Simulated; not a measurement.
A geometry from early in the relaxation of a constructed model of the (110) surface of bcc W, a cell of two sites (a+b, b-a) surface alloy, Ge on one W site of the top plane (bottom of the slab: a bare face, its two planes held).

```yaml
crystal:
  lattice:
    - [1.83845, 2.59996, 0.00000]
    - [-3.67690, 2.59996, 0.00000]
    - [0.00000, 0.00000, 27.50000]
  atoms:
    - { symbol: W, position: [0.50000, 0.00000, 0.29760] }
    - { symbol: W, position: [0.00000, 0.50000, 0.29760] }
    - { symbol: W, position: [0.00000, 0.00000, 0.37947] }
    - { symbol: W, position: [0.50000, 0.50000, 0.37947] }
    - { symbol: W, position: [0.50000, 0.00000, 0.46135] }
    - { symbol: W, position: [0.00000, 0.50000, 0.46135] }
    - { symbol: W, position: [0.00000, 0.00000, 0.54323] }
    - { symbol: W, position: [0.50000, 0.50000, 0.54323] }
    - { symbol: W, position: [0.50000, 0.00000, 0.62511] }
    - { symbol: W, position: [0.00000, 0.50000, 0.62511] }
    - { symbol: Ge, position: [0.00000, 0.00000, 0.70240] }
    - { symbol: W, position: [0.50000, 0.50000, 0.70240] }
```

Slab: 12 atoms, 11.1 Å thick at the start with caps and adatoms (thin: gaps and levels are the slab's own); k 12x8x1, smearing 0.1 eV, dipole-corrected; one frame; start symmetry kept, larger cells not searched; no spin, no spin-orbit, no U.

Q: Which of the free atoms feel forces over three tenths of the largest with PBE, and what are they? Held atoms (counted from 1): 1, 2, 3, 4.

A: 

| atom | Fx (eV/Å) | Fy | Fz |
|---|---|---|---|
| W9 | 0.00 | 0.00 | -1.04 |
| Ge11 | 0.00 | 0.00 | 0.89 |
| W10 | 0.00 | 0.00 | 0.34 |
